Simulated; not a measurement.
Relaxation of the outer planes of the (11-20) surface of Sb2Te3 in its 1x1 cell (cut with top plane 2 Sb + 3 Te, bottom plane 2 Sb + 3 Te), outermost plane spacing 2.14 Å in the ideal cut.

Computed with PBE with D3(BJ) dispersion (plane waves to 420 eV, PAW).

Slab: 30 atoms, Sb12Te18, 10.7 Å thick at the start; k 4x3x1, smearing 0.025 eV, dipole-corrected; all atoms relaxed; held to the start's symmetry, so lower structures may exist; no spin, no spin-orbit, no U.

```csv
plane,atoms,bulk spacing to the next (Å),relaxed spacing (Å),change (%),rumpling (Å)
1,3 Te + 2 Sb,2.138,?,?,?
2,3 Te + 2 Sb,2.138,2.276,6.5,0.21 (Sb outermost)
```

Problem. What belongs in the gaps?

Solution. 
- 1, relaxed spacing (Å): 1.995
- 1, change (%): -6.7
- 1, rumpling (Å): 0.26 (Te outermost)
